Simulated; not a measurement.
The parent structure is TlBr in the CsCl type structure (space group Pm-3m, No. 221; a = 3.915 Å).

The other end (x = 1) is CoBr in the CsCl type structure (space group Pm-3m, No. 221; ferromagnetic; a hypothetical phase, not in the database extracts checked): 15.80 Å³/atom, gap zero; this end may not be an ambient phase.

Method: PBEsol/PAW, no spin-orbit coupling, earlier PAW set.

For the base:

- Magnetic state: not spin-polarised
- Volume per atom: 29.99 Å³
- Largest site moment: 0.00 μB

Now apply this change: a fraction x = 0.333 of the Tl sites is given to Co, ordered in a cell of 6 atoms (starting symmetry P-3m1) and fully relaxed.

Tabulated Pauling electronegativity and covalent radius: Tl 1.62, 1.45 Å; Co 1.88, 1.26 Å.

Starting cell:

```xyz
6
Lattice="-3.6969 -3.6969 0.0000 0.0000 3.6969 -3.6969 3.6969 -3.6969 -3.6969" Properties=species:S:1:pos:R:3 pbc="T T T"
Tl     0.0000     0.0000     0.0000
Tl     0.0000     0.0000    -3.6969
Co     0.0000    -3.6969    -3.6969
Br     1.8484    -1.8484    -5.5453
Br    -1.8484    -1.8484    -1.8484
Br     1.8484    -1.8484    -1.8484
```

### Question
What happens to the mixing energy, magnetic state, volume per atom and largest site moment?

### Answer
The mixing energy comes out as -0.08 eV/atom (to 0.01 eV only: unlike meshes or grids) (against an end that may be hypothetical); the magnetic state becomes ferromagnetic (base: not spin-polarised); the volume per atom shrinks by 3.77 Å³ (29.99 Å³ → 26.22 Å³); the largest site moment goes from zero to 2.08 μB.

Each cell is one ordered arrangement of few atoms, which overstates ordering effects compared with a random alloy. Spin-orbit coupling, missing from the scalar runs, can matter with Tl. Whether these cells are dynamically stable was not tested. No Hubbard U is applied and the magnetic state is the run's own (Tl2CoBr3 ferromagnetic; CoBr ferromagnetic); other magnetic orders, which need larger cells, were not tried and can change the gap. Under x(Co) = 0.333, 6 atoms, P-3m1 the cell changed shape so far that it is another structure.
